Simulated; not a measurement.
A structure of bcc Nb (1 1 0) on rutile SnO2 (1 0 0) (film strained to the substrate, started from cuts of the bulks and a machine-learned relaxation; slabs Sn5O12 and Nb8, which can lie off the formulas) off equilibrium:

```
CELL_PARAMETERS angstrom
      3.23842     0.00000     0.01065
      3.23842     4.82742    -0.14614
      1.42888     0.83021    22.92638
ATOMIC_POSITIONS crystal
  Sn 0.01249 0.90086 0.20321
  Sn 0.05483 0.40439 0.09800
  O  0.75822 0.22153 0.05085
  O  0.82531 0.66549 0.02287
  O  0.33872 0.09398 0.16033
  O  0.32027 0.62376 0.13191
  Sn 0.91953 0.89374 0.41553
  Sn 0.96689 0.39772 0.30936
  O  0.68393 0.19957 0.26895
  O  0.70101 0.69512 0.24102
  O  0.23192 0.09961 0.37764
  O  0.25030 0.59523 0.34980
  Sn 0.87184 0.38992 0.52070
  O  0.60775 0.17112 0.48670
  O  0.59236 0.70076 0.45847
  O  0.09781 0.12846 0.59573
  O  0.16567 0.57242 0.56794
  Nb 0.35286 0.33293 0.64900
  Nb 0.35537 0.82795 0.66130
  Nb 0.73325 0.88929 0.75867
  Nb 0.74202 0.38242 0.75530
  Nb 0.16012 0.40807 0.86387
  Nb 0.16975 0.90063 0.86003
  Nb 0.55483 0.96669 0.95709
  Nb 0.55511 0.46031 0.96978
```

Calculation: PBE (plane waves to 420 eV, PAW). Scalar-relativistic, without spin–orbit coupling; the runs are not spin-polarised. Its k-point mesh 12×7×1, Fermi–Dirac width 0.05 eV.

Task: What forces act on the atoms (eV/Å, in the order given), and what is the pressure?

Result: 
| atom | Fx | Fy | Fz |
|---|---|---|---|
| Sn1 | -0.003 | -0.086 | -0.425 |
| Sn2 | -0.012 | 0.073 | 0.400 |
| O3 | 0.012 | -0.057 | -0.431 |
| O4 | 0.028 | -0.541 | -1.214 |
| O5 | -0.009 | 0.165 | 0.294 |
| O6 | 0.001 | -0.234 | 0.446 |
| Sn7 | 0.013 | 0.106 | 0.395 |
| Sn8 | -0.006 | -0.030 | -0.008 |
| O9 | -0.013 | 0.018 | 0.061 |
| O10 | -0.014 | -0.046 | 0.220 |
| O11 | -0.008 | 0.035 | -0.200 |
| O12 | -0.006 | -0.009 | -0.056 |
| Sn13 | -0.021 | -0.059 | -0.390 |
| O14 | -0.022 | 0.235 | -0.431 |
| O15 | -0.013 | -0.163 | -0.294 |
| O16 | -0.098 | 0.549 | 1.172 |
| O17 | 0.025 | 0.071 | 0.437 |
| Nb18 | 0.097 | -0.468 | 0.342 |
| Nb19 | -0.100 | 0.776 | -1.355 |
| Nb20 | 0.112 | -0.478 | 0.079 |
| Nb21 | 0.074 | -0.422 | 0.625 |
| Nb22 | -0.022 | 0.448 | -0.722 |
| Nb23 | -0.061 | 0.508 | -0.089 |
| Nb24 | 0.019 | -0.902 | 1.441 |
| Nb25 | 0.026 | 0.511 | -0.295 |

Pressure: -0.90 GPa.
